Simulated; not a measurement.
Cost and result by functional for the adsorption energy of CH3 on monolayer 1H MoS2, one in a 3x3 cell, started at the site 'top S', in the program (plane waves, PAW). Single points on the PBE structure, on one kind of machine; costs are rough ratios of the slab run's core time (references not counted) to the cheapest single point. r2SCAN's cost holds its higher cutoff (500 against 420 eV). Differences are taken against r2SCAN for comparison alone: no measured value is at hand, so the table doesn't rank accuracy. The points keep PBE's geometry, so the relaxation of a polaron and the settling of charge on one site are left out.

Host crystal: monolayer 1H MoS2, with a band gap (PBE, scalar-relativistic without spin-orbit coupling).

Model: 31-atom slab, 2x2x1 mesh, Fermi-Dirac 0.01 eV, dipole correction, 1 atoms held, the rest relaxed; no symmetry held; spin-polarised, no spin-orbit, no U, no dispersion correction. The starting moment vanished, though the cell has an odd number of electrons (241): the highest occupied band is full at some k-points of this coarse mesh and empty at others, as in a metal. The adsorption energies themselves may therefore shift on a denser mesh. At the end it is bonded to S. In PBE it is, or lies within 0.03 eV of, the lowest of the starts that converged. These notes are the PBE run's. RPBE: The program's check for a lower electronic state was not made. r2SCAN: The program's check for a lower electronic state was not made. Adsorption energies are against CH4(g) − ½ H2(g). A negative adsorption energy means that the adsorbate is more stable on the surface than in its reference.

| functional | relative cost | adsorption energy (eV) | less r2SCAN (eV) |
|---|---|---|---|
| RPBE | 1 | 2.47 | 0.37 |
| r2SCAN | 3 | 2.10 | 0.00 |
| PBE (the relaxed run's value) | – | 2.22 | 0.12 |

The values span 0.37 eV, while the single points' costs differ by a factor of roughly 3. Differences are of unrounded values.

The program is a code for electronic structure.
